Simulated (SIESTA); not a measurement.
# Several settings converged on W (Im-3m, 1 atom in the cell)

```xyz
1
Lattice="-1.5721 1.5721 1.5721 1.5721 -1.5721 1.5721 1.5721 1.5721 -1.5721" Properties=species:S:1:pos:R:3 pbc="T T T"
W      0.0000     0.0000     0.0000
```

Base method: GGA PBE, numerical atomic orbitals DZP, PseudoDojo PBE standard norm-conserving potentials (rewritten from UPF to PSML) in SIESTA 5.4.2.

Base settings: XC.functional = GGA; XC.authors = PBE; potentials = PseudoDojo PBE standard; PAO.BasisSize = DZP; PAO.EnergyShift = 0.01 Ry; MeshCutoff = 350 Ry; kgrid.MonkhorstPack = 5 5 5; OccupationFunction = FD; ElectronicTemperature = 0.1 eV; MaxSCFIterations = 150.

**The cutoff of the real-space grid**

The second cell is the first with its lattice scaled by 0.98.

The mesh stays at the base's, so the ladder's end is converged at best in this setting alone.

Only quantities that move along the ladder and can be compared are tabulated.

| MeshCutoff | free energy less the last step's (meV/atom) | energy of the compressed cell less the first (meV/atom) | pressure (GPa) |
|---|---|---|---|
| 140 Ry (143 Ry used) | -23.94 | 137.45 | 13.31 |
| 175 Ry (181 Ry used) | -12.24 | 136.46 | 11.36 |
| 210 Ry (224 Ry used) | -6.52 | 135.83 | 12.33 |
| 315 Ry (322 Ry used) | -2.10 | 135.09 | 12.27 |
| 473 Ry (503 Ry used) | -0.51 | 134.97 | 11.69 |
| 612 Ry (725 Ry used) | -0.10 | 135.06 | 11.88 |
| 840 Ry (895 Ry used) | 0.00 | 135.04 | 11.86 |

Coarsest MeshCutoff that holds the energy of the compressed cell less the first within 2 meV/atom of the last step, with all finer ones: 175 Ry (181 Ry used); the step before is off by 2.4 meV/atom.

Coarsest MeshCutoff that holds the free energy within 5 meV/atom of the last step, with all finer ones: 315 Ry (322 Ry used); the step before is off by 6.5 meV/atom.

Coarsest MeshCutoff that holds the pressure within 1 GPa of the last step, with all finer ones: 175 Ry (181 Ry used); the step before is off by 1.4 GPa.

The energy difference between the two cells stays within 1 meV/atom of the last step's from 210 Ry on, the total only from 473 Ry on: much of the error is common to both cells and cancels.

**The cutoff with the set labelled stringent**

Level: DFT, GGA PBE, numerical atomic orbitals DZP, PseudoDojo PBE stringent norm-conserving potentials (rewritten from UPF to PSML).

In this ladder: pseudopotentials = PseudoDojo PBE stringent. For W this set gives the same pressures and energy differences as the standard one wherever the grid used is the same, so the ladder repeats the first at other steps and doesn't show how a harder potential converges.

The second cell is the first with its lattice scaled by 0.98.

The mesh stays at the base's, so the ladder's end is converged at best in this setting alone.

Only quantities that move along the ladder and can be compared are tabulated.

| MeshCutoff | free energy less the last step's (meV/atom) | energy of the compressed cell less the first (meV/atom) | pressure (GPa) |
|---|---|---|---|
| 158 Ry (181 Ry used) | -12.13 | 136.46 | 11.36 |
| 193 Ry (224 Ry used) | -6.42 | 135.83 | 12.33 |
| 298 Ry (322 Ry used) | -2.00 | 135.09 | 12.27 |
| 420 Ry (503 Ry used) | -0.41 | 134.97 | 11.69 |
| 525 Ry (573 Ry used) | -0.18 | 135.02 | 11.85 |
| 700 Ry (725 Ry used) | 0.00 | 135.06 | 11.88 |

Coarsest MeshCutoff that holds the pressure within 0.1 GPa of the last step, with all finer ones: 525 Ry (573 Ry used); the step before is off by 0.20 GPa.

Coarsest MeshCutoff that holds the free energy within 1 meV/atom of the last step, with all finer ones: 420 Ry (503 Ry used); the step before is off by 2.0 meV/atom.

Coarsest MeshCutoff that holds the energy of the compressed cell less the first within 1 meV/atom of the last step, with all finer ones: 193 Ry (224 Ry used); the step before is off by 1.4 meV/atom.

The energy difference between the two cells stays within 1 meV/atom of the last step's from 193 Ry on, the total only from 420 Ry on: much of the error is common to both cells and cancels.

**The relaxed cell against the cutoff**

In this ladder: MD.TypeOfRun = Broyden; MD.Steps = 40; MD.MaxForceTol = 0.02 eV/Ang; MD.VariableCell = true; MD.MaxStressTol = 0.05 GPa.

The mesh stays at the base's, so the ladder's end is converged at best in this setting alone.

Only quantities that move along the ladder and can be compared are tabulated.

| MeshCutoff | relaxed volume (Å³/atom) | relaxation steps |
|---|---|---|
| 175 Ry (177 Ry used) | 16.123 | 13 |
| 210 Ry (219 Ry used) | 16.072 | 6 |
| 298 Ry (315 Ry used) | 16.071 | 14 |
| 420 Ry (492 Ry used) | 16.084 | 5 |
| 525 Ry (560 Ry used) | 16.081 | 4 |
| 700 Ry (708 Ry used) | 16.085 | 5 |

Coarsest MeshCutoff that holds the relaxed volume within 0.016 Å³/atom of the last step, with all finer ones: 210 Ry (219 Ry used); the step before is off by 0.038 Å³/atom.

At the lowest cutoff the cell relaxes to a volume 0.2 % larger than at the highest.

On the base run: the starting cell has typed, rounded lattice constants, without a prior relaxation at this level. Its lattice was rescaled by up to half a per cent. Spin polarisation is off. Values carry the incompleteness of an atom-centred basis. Without a gap this mesh is coarse (it stands for a supercell whose shortest vector is 14 Å).

Left out of this page: 9 runs of the series outside the window shown, repeating another row's setting, or not comparable.
